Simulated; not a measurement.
**AgI: isotropic strain +2.02 %**

Consider AgI in the rock salt structure (space group Fm-3m, No. 225; a = 6.031 Å; a model cell, its experimental status unchecked).

The change: an isotropic linear strain of +2.02 %, atoms relaxed at fixed cell.

Level of theory: Kohn–Sham DFT with the PBE-D3(BJ) functional, run with PAW and 420 eV plane waves, no spin-orbit coupling. Γ-centred 10×10×10 mesh, Fermi–Dirac width 0.05 eV.

```csv
quantity,base,changed,shift
volume per atom,27.42 Å³,29.12 Å³,+1.70 Å³
space group,Fm-3m (No. 225),Fm-3m (No. 225),–
energy relative to the base (free energy F),0 meV/atom,+12 meV/atom,+12 meV/atom
pressure,0.00 GPa,-2.21 GPa,-2.21 GPa
band gap,0.55 eV,0.72 eV,+0.162 eV
gap character,"indirect, L → X","indirect, L → X",–
smallest direct gap,2.52 eV,2.29 eV,-0.23 eV
mean gap deformation potential ΔEg/Δln V,–,+2.7 eV,–
width of the top valence band,2.63 eV,2.35 eV,-0.28 eV
electron mass,"0.44 mₑ along k, 0.22 mₑ across (at X)","0.43 mₑ along k, 0.23 mₑ across (off the special points)",–
"valley order (the lowest conduction-band minima on the path, energy above the VBM, named in the base's zone)",X along ⟨100⟩ 0.55 eV; Γ 1.06 eV,X along ⟨100⟩ 0.72 eV; Γ 0.99 eV,–
```

With I present, leaving out spin-orbit coupling can change the band edges. Masses are band curvatures over ±0.01 Å⁻¹ around the edge. Along k means along the line from Γ to the band edge. Stability against distortions was not tested. The base started in Pnma and relaxed to Fm-3m at this level. This is not the structure that AgI has at room temperature and ambient pressure.
